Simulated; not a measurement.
End structure of a constructed model of the (111) surface of silicon, (√3x√3)R30° Al adatom at T4 (bottom of the slab: 3 F on 3 bottom sites):

```xyz
28
Lattice="5.8018 3.3497 0.0000 -5.8018 3.3497 0.0000 0.0000 0.0000 30.0000" Properties=species:S:1:pos:R:3 pbc="T T T"
Si     0.0000     0.0000     9.8928
Si    -1.9339     3.3497     9.8928
Si     1.9339     3.3497     9.8928
Si    -3.8679     2.2331    10.6824
Si     0.0000     2.2331    10.6824
Si     3.8679     2.2331    10.6824
Si    -3.8797     2.2399    13.0480
Si     0.0000     2.2195    13.0480
Si     3.8797     2.2399    13.0480
Si    -1.9561     1.1293    13.8371
Si     1.9561     1.1293    13.8371
Si     0.0000     4.4407    13.8371
Si    -1.9821     1.1444    16.2073
Si     1.9821     1.1444    16.2073
Si     0.0000     4.4106    16.2073
Si     0.0000     0.0000    16.7483
Si    -1.9339     3.3497    17.0981
Si     1.9339     3.3497    17.0981
Si     0.0000     0.0000    19.0350
Si    -1.9339     3.3497    19.5190
Si     1.9339     3.3497    19.5190
Si    -3.9828     2.2995    20.1834
Si     0.0000     2.1004    20.1834
Si     3.9828     2.2995    20.1834
F      0.0000     0.0000     8.2732
F     -1.9339     3.3497     8.2742
F      1.9339     3.3497     8.2742
Al     0.0000     0.0000    21.6003
```

Slab: 28 atoms, 13.6 Å thick at the start with caps and adatoms (thin: gaps and levels are the slab's own); k 3x3x1, smearing 0.025 eV, dipole-corrected; single point; on the structure that PBE left under its start's symmetry; no spin, no spin-orbit, no U. In PBE it is, or lies within 0.01 eV a 1x1 cell of, the lowest of the 2 structures of its composition computed so far; subsurface sites and larger cells were not tried.

Problem. Estimate the highest filled level below the top vacuum level that HSE06, at the PBE geometry run with an electronic-structure code returns for this input.

Solution. 4.43 eV

Problem. Give the gap of the slab on its k-mesh at the level HSE06, at the PBE geometry.

Solution. 1.10 eV
